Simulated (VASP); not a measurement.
# CsBr: shear stress against shear

CsBr (CsCl type, Pm-3m, 38.333 Å³/atom and stress up to 0.01 GPa in the relaxed cell, cube axes along x, y and z) under an engineering shear γ in the xy plane. PBEsol in VASP (plane waves, PAW), 480 eV, 8×8×8 Γ-centred mesh, Gaussian smearing 0.05 eV; ions are relaxed, or left where forces stay under 0.02 eV/Å, within the symmetry of each cell. Stress is positive for a compressed cell.

Here s stands for strain and y for shear stress.

| strain (%) | shear stress (GPa) |
|---|---|
| 0.00 | 0.00 |
| 0.50 | -0.04 |
| 1.00 | -0.08 |
| 1.50 | -0.13 |
| 3.00 | ? |

Fit y of the 4 rows that show it with a straight line. Means: s 0.75000, y -0.062. About the means, the sum of products is -0.10750 and the sum of squares of s is 1.2500; the slope is their ratio. Least squares gives y = 0.002 - 0.0860·s. Residuals (row less fit): -0.002, 0.001, 0.004, -0.003; standard error 0.004 (degrees of freedom: 2). The slope gives the elastic constant C44 = 8.6 ± 0.3 GPa (± standard error of the fit, which here comes from rounding the stresses to 0.01 GPa; the rounding also makes the slope slightly too steep).

Problem. What does the fit predict for y at s = 3.00, and how far is the calculated value from it?

Solution. y = 0.002 - 0.0860 × 3.0 = -0.256 GPa. The calculation gives -0.25 GPa, 0.006 GPa above the prediction (2.4 % of the range of y in the table). The row lies outside the fitted rows, so this is an extrapolation. The scatter of the fitted rows lies at the last printed digit, and the 0.006 GPa too comes from rounding, not from a softening: to more digits the stress is -0.0835 GPa at 1.00 % and -0.2513 GPa at 3.00 %, very nearly proportional to the strain.

Rows are the converged runs of the series near zero and its far end, less any whose ions stayed unrelaxed beside relaxed ones; series whose fitted rows scatter by over a few per cent of the range, as at a crossing or softening among them, aren't shown in this form. Most that stay on the fit to the last digits aren't either.
